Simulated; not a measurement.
## What biaxial strain −2.08 %, plane normal [111], relaxed out of plane does to PbSe

Consider PbSe in the rock salt structure (space group Fm-3m, No. 225; a = 6.0408 Å). Axes: x, y, z lie along the cube axes.

Now apply this change: compressive biaxial strain of 2.08 % in the plane normal to [111], as in epitaxy on a mismatched substrate; the out-of-plane cell vector and the atoms relax.

Computed with LDA (PAW; 420 eV plane waves; no SOC). Settings: 10×10×10 k-points, 0.05 eV Fermi–Dirac smearing.

```tsv
quantity	base	changed	shift
volume per atom	27.55 Å³	27.04 Å³	-0.51 Å³
space group	Fm-3m (No. 225)	R-3m (No. 166)	–
shortest interatomic distance	3.020 Å	3.003 Å	-0.0175 Å
energy relative to the base (free energy F)	0 meV/atom	+5.7 meV/atom	+5.7 meV/atom
band gap	zero	zero	–
out-of-plane strain (rough)	–	+2.35 %	–
mean in-plane stress (compression positive) (rough)	–	+1.6 GPa	–
```

A case with no gap was solved on a k-mesh chosen for an insulator, which is coarse for it. Without a gap, meshes like the base's 10×10×10 leave anisotropic stresses uncertain by several tenths of a GPa, and small strain energies with them. Spin-orbit coupling, missing from the scalar runs, can matter with Pb. Stability against distortions was not tested. All final runs are without spin polarisation. Gaps under 0.05 eV, about the width of the smearing, are given as zero. A zero or small gap of PbSe can be the functional's error rather than a property of the material.
